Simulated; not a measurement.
```
CELL_PARAMETERS angstrom
      4.25259     0.00000     0.00000
     -2.12630     3.68286     0.00000
      0.00000     0.00000    27.51703
ATOMIC_POSITIONS crystal
  Mg 0.00000 0.00000 0.99961
  Se 0.00000 0.00000 0.09402
  Mg 0.66667 0.33333 0.12440
  Se 0.66667 0.33333 0.21901
  Mg 0.33333 0.66667 0.24987
  Se 0.33333 0.66667 0.34426
  Mg 0.66667 0.33333 0.37471
  Se 0.66667 0.33333 0.46913
  Mg 0.33333 0.66667 0.49961
  Se 0.33333 0.66667 0.59402
  Mg 0.66667 0.33333 0.62440
  Se 0.66667 0.33333 0.71901
  Mg 0.00000 0.00000 0.74987
  Se 0.00000 0.00000 0.84426
  Mg 0.66667 0.33333 0.87471
  Se 0.66667 0.33333 0.96913
```

Method: PBE (plane waves to 420 eV, PAW). No spin–orbit coupling; PBE gaps are too small against experiment. Its k-point mesh 9×9×2, Fermi–Dirac width 0.01 eV.

Problem. Which polytype is this, and how does it compare with the cubic zinc-blende form (3C, not the rocksalt form usual for bulk MgSe)?

Solution. MgSe 8H (hchhhchh), stacking ACBCBCAC, hexagonality 75 %, space group P6_3mc (a stacking that need not occur in nature); -3.8 meV/atom against 3C, layer spacing over a = 0.8088 (ideal 0.8165).
